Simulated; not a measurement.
The parent structure is Ta in the bcc (W type) structure (space group Im-3m, No. 229; a = 3.320 Å; relaxed with 0.1 eV smearing). Axes: x, y, z lie along the cube axes.

The values are results of PBE, no spin-orbit coupling, not measurements.

For the base:

- Pressure: 0.0 GPa
- Shortest interatomic distance: 2.876 Å

Perturbation: strain tensor (xx, yy, zz, yz, xz, xy) = (+1.22, +2.17, −0.41, +0.46, +0.87, +0.53) %; the atoms relax in the strained cell.

Problem. How does this affect the pressure?

Solution. The pressure (mean of the normal stresses, compression positive) goes from zero to -5.3 GPa.

Problem. Estimate the effect on the shortest interatomic distance.

Solution. The shortest interatomic distance goes up by 0.0109 Å to 2.886 Å.

No phonon test of stability was made. All final runs are without spin polarisation.
